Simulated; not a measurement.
Number of O neighbours of Hf in related cells

A. HfO2 (P2₁/c)
B. HfO2 (P4₂/nmc)

Computed with an electronic-structure code (plane waves, PAW), its PAW set soft_1. Each column's cells are at rest at that level. No structure search was made; lower ones may exist. Atoms count as bonded under 1.18 times the sum of their covalent radii (1.35 for H and a metal); two metal atoms count in their first shell alone, and not where both have two or more other neighbours (but for close pairs of Ga, In, Hg or Tl). Mixed cases give the mean and the count of atoms with each number.

| system | PBE | r2SCAN (own geometry) |
|---|---|---|
| A | 7 | 7 |
| B | 8 | 8 |

With PBE the value of B exceeds that of A by 1. With r2SCAN (own geometry) the value of B exceeds that of A by 1.

The program is a quantum-chemistry and plane-wave code.
